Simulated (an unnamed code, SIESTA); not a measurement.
## Code comparison for YCu2Ge2 (I4/mmm, 5 atoms in the cell)

Self-consistent single point.

```
Y(CuGe)2
1.0
   -1.99944     1.99944     5.09663
    1.99944    -1.99944     5.09663
    1.99944     1.99944    -5.09663
Y Cu Ge
1 2 2
Direct
  0.00000   0.00000   0.00000
  0.75000   0.25000   0.50000
  0.25000   0.75000   0.50000
  0.61934   0.61934   0.00000
  0.38066   0.38066   0.00000
```

Shared settings, as the unnamed code writes them: kpoints.mp_grid.grid = 7 7 7; magnetization.spin_orbit = true; scf.occupations.method = fermi_dirac; scf.occupations.width = 0.1 eV. Potentials and cutoffs stand in the table.

```csv
code,model,pressure without Pulay correction (GPa),largest force (eV/Å),cutoff
SIESTA,"GGA PBEsol with spin-orbit coupling, numerical atomic orbitals DZP, PseudoDojo PBEsol fully relativistic norm-conserving potentials (rewritten from UPF to PSML)",–,0.219,grid 300 Ry
unnamed code,"PBEsol with spin-orbit coupling, PAW files made with PBE",-0.01,0.102,420 eV
```

A dash marks a value that a program does not give, or that is left out as unsure.

The spread over the programs that give each value: largest force within 0.117 eV/Å.

SIESTA uses small atom-centred bases, whose incompleteness enters pressures, forces and empty levels differently from a plane-wave cutoff.

The starting cell comes from a database of computed structures (which also holds hypothetical and non-ambient phases and stackings), without a prior relaxation at this level. Its lattice was rescaled by a random factor within 2.5 % of one.

Keys are those of the unnamed code.
